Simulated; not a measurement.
A thermal frame of Pd (fcc), cell Pd32, begun in the crystal structure, held near 2 GPa [in the run: it stayed crystalline; mean temperature 296 K (target 300 K); density 11.48 g/cm³, volume +5 % from the start crystal's], from MD with PBE at 300 K. Method: PBE (plane waves, PAW).

```yaml
plane_wave_cutoff: 420 eV
k-points: 2x2x2 mesh shifted by half a step
Fermi-Dirac width: 0.086 eV
spin: not polarised; no spin-orbit coupling
```

A check of the k-sampling: on the last frame of the same run a denser mesh moved the PBE forces by 0.022 eV/Å rms, the static pressure by -0.27 GPa and the free energy by -20 meV/atom.

```xyz
32
Lattice="7.8965 0.0000 0.0000 0.0000 7.8965 0.0000 0.0000 0.0000 7.8965" Properties=species:S:1:pos:R:3 pbc="T T T"
Pd    -0.1729     0.2627    -0.2288
Pd    -0.0547     2.1649     1.9282
Pd     1.9059     0.3362     1.6653
Pd     1.8623     2.2185    -0.3032
Pd    -0.0871     0.3627     3.7933
Pd    -0.0448     2.3626     5.7798
Pd     1.9215     0.2189     5.7774
Pd     2.0165     2.3468     3.8677
Pd    -0.0820     4.2509    -0.2964
Pd    -0.0780     6.3175     1.8111
Pd     1.9544     4.0824     1.7144
Pd     1.8496     6.2234    -0.1606
Pd    -0.0250     4.2095     3.7793
Pd    -0.0739     6.1713     5.7016
Pd     2.0865     4.3235     5.8230
Pd     1.8441     6.1749     3.8748
Pd     3.8334     0.0900    -0.1222
Pd     4.0131     2.1964     1.7430
Pd     5.7979     0.2479     1.7451
Pd     5.9099     2.2564    -0.1932
Pd     3.8769     0.3384     3.8047
Pd     3.8196     2.2827     5.8705
Pd     5.7926     0.2146     5.8167
Pd     5.8037     2.2839     3.7938
Pd     3.8924     4.2825    -0.0844
Pd     3.8254     6.1998     1.8008
Pd     6.0435     4.2386     1.7956
Pd     5.8823     6.1485    -0.2064
Pd     3.8944     4.2684     3.8328
Pd     3.9517     6.2062     5.7206
Pd     5.8077     4.2344     5.7308
Pd     5.7997     6.1520     3.6750
```

Give the forces on all atoms (eV/Å), the static pressure (no kinetic part).


```csv
atom,Fx Fy Fz
Pd1,0.632 0.155 0.031
Pd2,0.075 0.546 -0.917
Pd3,-0.169 -0.026 1.089
Pd4,0.047 0.084 1.019
Pd5,0.086 -0.499 0.526
Pd6,-0.266 -0.750 -0.749
Pd7,-0.210 0.317 -0.282
Pd8,-0.394 -0.562 -0.387
Pd9,0.435 0.023 0.870
Pd10,0.392 -0.539 0.104
Pd11,-0.488 0.494 0.482
Pd12,-0.178 -0.427 0.145
Pd13,0.104 0.056 -0.031
Pd14,-0.305 0.280 -0.083
Pd15,-1.132 -0.293 -0.100
Pd16,0.481 0.386 -1.044
Pd17,0.500 1.120 -0.676
Pd18,-0.755 0.472 0.053
Pd19,0.373 0.060 0.444
Pd20,-0.297 0.105 0.084
Pd21,-0.138 -0.329 -0.203
Pd22,0.955 -0.466 -0.284
Pd23,0.208 0.612 -0.675
Pd24,0.161 -0.189 0.283
Pd25,0.450 -0.357 -0.139
Pd26,-0.120 -0.339 0.560
Pd27,-0.787 -0.241 -0.158
Pd28,-0.015 0.013 0.398
Pd29,-0.014 -0.270 -0.949
Pd30,-0.315 0.139 0.095
Pd31,0.214 -0.102 0.052
Pd32,0.469 0.529 0.443
```
static pressure (no kinetic part): 1.57 GPa
